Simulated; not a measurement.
The reference is Zr in the hcp (Mg type) structure (space group P6_3/mmc, No. 194; relaxed with 0.1 eV smearing).

```xyz
2
Lattice="3.2304 0.0000 0.0000 -1.6152 2.7976 0.0000 0.0000 0.0000 5.1788" Properties=species:S:1:pos:R:3 pbc="T T T"
Zr     0.0000     1.8651     3.8841
Zr     1.6152     0.9325     1.2947
```

Cartesian axes are those of the cell as printed.

Level of theory: DFT with PBE, PAW potentials and a 420 eV plane-wave cutoff, spin-orbit coupling left out.

Now apply this change: tensor shear ε_yz = −1.20 % (engineering shear γ = -0.0240); the atoms relax in the strained cell.

Problem. Predict the stress tensor and what it implies for the stiffness.

Solution. Stress of the strained cell less that of the base (GPa, compression positive):
```
    0.0     0.0     0.0
    0.0     0.0     0.6
    0.0     0.6     0.0
```

Then −Δσ/γ with γ = 2ε = -0.0240 gives relaxed-ion elastic constants: C44 ≈ 25 GPa.

Stability against distortions was not tested. The final runs are not spin-polarised.
